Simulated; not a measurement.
GaN (P6_3mc), r2SCAN with spin-orbit coupling, rigid bands: Condition of this run: biaxial stress in the c plane of -4 GPa (compression positive) (the target of the relaxation). band gap 2.25 eV, N_c = 2.02e18 cm⁻³ and N_v = 4.76e19 cm⁻³ at 300 K, conductivity masses along z (a = (3.21, 0.00, 0.00) Å; b = (-1.61, 2.78, 0.00) Å; c = (0.00, 0.00, 5.16) Å) of 0.179 mₑ (electrons) and 0.739 mₑ (holes). Take k_BT = 0.02585 eV.

### Question
What thermal injection velocity √(2k_BT/πm) limits a ballistic channel along the direction named?

### Answer
1.27e7 cm/s for electrons and 6.26e6 cm/s for holes, a ratio of √(m_h/m_e) = 2.03, for dilute carriers.

### Question
Find the intrinsic carrier density and the intrinsic Fermi level.

### Answer
n_i = √(N_c N_v) exp(−E_g/2k_BT) = 9.81e18 × exp(−43.52) = 1.2e0 cm⁻³. The level lies (k_BT/2) ln(N_v/N_c) = 41 meV from mid-gap (positive towards the conduction band). Each 0.1 eV added to the gap lowers n_i by a factor of 6.9.

### Question
A film of it is 3 nm thick, with its normal along the direction named. Estimate the confinement energies in an infinite well.

### Answer
ħ²π²/(2m t²) = 0.376 eV·nm²/(m/mₑ × t²) gives 233 meV for electrons and 56.5 meV for holes, so the gap would widen to about 2.54 eV. Finite barriers and nonparabolic bands lower this, and with several valleys or bands the heaviest mass along the normal sets the lowest level, not this average.

Rigid, parabolic bands with the computed gap; masses take one relaxation time for all states. Geometry: cell and atoms relaxed with PBEsol.
